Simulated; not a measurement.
H on the 1x1 (100) surface of rock-salt ZrC (cut with top plane C + Zr), one in a 1x1 cell, energies for each (11.1 Å²). Energies are against ½ H2(g), without zero-point or thermal terms; each row is named by its start.

Host crystal: rock-salt ZrC, a metal or without a clear band gap (PBE).

Calculation: PBE (plane waves to 420 eV, PAW).

Model: 9-atom slab, 7.0 Å thick at the start under the adsorbate (thin: gaps and levels are the slab's own), 8x8x1 mesh, Fermi-Dirac 0.1 eV, dipole correction, 4 atoms held, the rest relaxed; each run with such symmetry as its start has; no spin, no spin-orbit, no U, no dispersion correction.

A negative adsorption energy means that the adsorbate is more stable on the surface than in its reference. Starts that drift may end in the same place. Heights count from the host atoms within 0.3 Å of the top one.

```csv
starting site,E_ads (eV),height (Å),nearest host atom (Å),bonded to,Δ work function (eV),lateral drift (Å)
top C,-0.24,1.24,C 1.13,C,-2.12,0.0
top Zr,1.74,2.03,Zr 1.96,Zr,3.43,0.0
hollow C-C-Zr-Zr,0.77,1.27,Zr 2.09,2 Zr,?,0.0
bridge C-Zr (span 2.4 Å),-0.25,1.19,C 1.14,C + Zr,-1.95,0.9
```

Q: Some entries are withheld; supply them.

A: 
- hollow C-C-Zr-Zr, Δ work function (eV): 0.59
